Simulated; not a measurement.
**A computed series for K2S: response to strain**

Start from K₂S in the anti-fluorite structure (space group Fm-3m, No. 225; a = 7.462 Å). Axes: x, y, z lie along the cube axes.

Strains are applied to the cell and any free atomic positions relax; under biaxial strain the out-of-plane vector relaxes too.

The values are results of DFT with PBE, PAW potentials and a 420 eV plane-wave cutoff, no spin-orbit coupling, not measurements.

Candidates:
(a) biaxial strain −1.25 %, plane normal [111], relaxed out of plane
(b) biaxial strain +0.42 %, plane normal [111], relaxed out of plane
(c) biaxial strain −2.08 %, plane normal [111], relaxed out of plane
(d) biaxial strain −2.50 %, plane normal [111], relaxed out of plane
(e) biaxial strain +1.25 %, plane normal [111], relaxed out of plane

Order them by out-of-plane strain, lowest first.

(e) biaxial strain +1.25 %, plane normal [111], relaxed out of plane (-1.01 %), (b) biaxial strain +0.42 %, plane normal [111], relaxed out of plane (-0.32 %), (a) biaxial strain −1.25 %, plane normal [111], relaxed out of plane (+1.10 %), (c) biaxial strain −2.08 %, plane normal [111], relaxed out of plane (+1.88 %), (d) biaxial strain −2.50 %, plane normal [111], relaxed out of plane (+2.28 %)

Whether these cells are dynamically stable was not tested.
